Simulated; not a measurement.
Take Pb in the fcc (Cu type) structure (space group Fm-3m, No. 225; a = 5.040 Å; relaxed with 0.1 eV smearing) as the base. Axes: x, y, z lie along the cube axes.

The values are results of an electronic-structure code, PBE, PAW, cutoff 420 eV, no spin-orbit coupling, not measurements.

Strains are applied to the cell and any free atomic positions relax.

One change was made to it. Results:

| quantity | base | after |
|---|---|---|
| energy relative to the base (free energy F) | 0 meV/atom | +0.5 meV/atom |
| shortest interatomic distance | 3.564 Å | 3.533 Å |

### Question
What was done to the base?
A) tensor shear ε_xy = +0.86 %
B) tensor shear ε_xy = +1.71 %
C) tensor shear ε_xy = +0.57 %
D) tensor shear ε_xy = +2.00 %

### Answer
A, tensor shear ε_xy = +0.86 %. For comparison, the shortest interatomic distance in the other runs: tensor shear ε_xy = +0.57 % gives 3.544 Å; tensor shear ε_xy = +1.71 % gives 3.503 Å; tensor shear ε_xy = +2.00 % gives 3.493 Å.

No phonon test of stability was made.
